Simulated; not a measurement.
Band-edge transport in semiconductors and insulators: ZnO (P6_3mc) under several functionals (unnamed code with spin-orbit coupling). The PBE cell:

```xyz
4
Lattice="3.2794 0.0000 0.0000 -1.6397 2.8401 0.0000 0.0000 0.0000 5.2937" Properties=species:S:1:pos:R:3 pbc="T T T"
Zn     1.6397     0.9467     2.6501
Zn     0.0000     1.8934     0.0033
O      1.6397     0.9467     4.6568
O      0.0000     1.8934     2.0100
```

```json
[
 {"Functional": "PBE", "cell relaxed with": "PBE", "volume (Å³/atom)": "12.33", "band gap": "0.73 eV", "electron conductivity mass": "0.156 mₑ", "hole conductivity mass": "2.2 mₑ", "Seebeck coefficient, n-type 1e19 cm⁻³": "-93 μV/K"},
 {"Functional": "PBEsol", "cell relaxed with": "PBEsol", "volume (Å³/atom)": "11.78", "band gap": "0.69 eV", "electron conductivity mass": "0.153 mₑ", "hole conductivity mass": "2.1 mₑ", "Seebeck coefficient, n-type 1e19 cm⁻³": "-92 μV/K"},
 {"Functional": "r2SCAN", "cell relaxed with": "r2SCAN", "volume (Å³/atom)": "11.81", "band gap": "[?]", "electron conductivity mass": "[?]", "hole conductivity mass": "[?]", "Seebeck coefficient, n-type 1e19 cm⁻³": "[?]"}
]
```

### Question
Given the cheaper levels, estimate the r2SCAN row.

### Answer

- r2SCAN, band gap: 1.22 eV
- r2SCAN, electron conductivity mass: 0.21 mₑ
- r2SCAN, hole conductivity mass: 2.1 mₑ
- r2SCAN, Seebeck coefficient, n-type 1e19 cm⁻³: -116 μV/K

For the band gap, PBE gives 0.73 eV and r2SCAN 1.22 eV: PBE lies 40 % below.

The PBE and r2SCAN rows stand on cells whose volumes differ by 4.4 %, so the difference holds the effect of the cell as well as that of the functional.

Masses are for dilute carriers at 300 K, harmonic means over directions unless an axis is named. Seebeck coefficients are for the stated density at 300 K, with one relaxation time for all states and whether or not that doping can be reached.
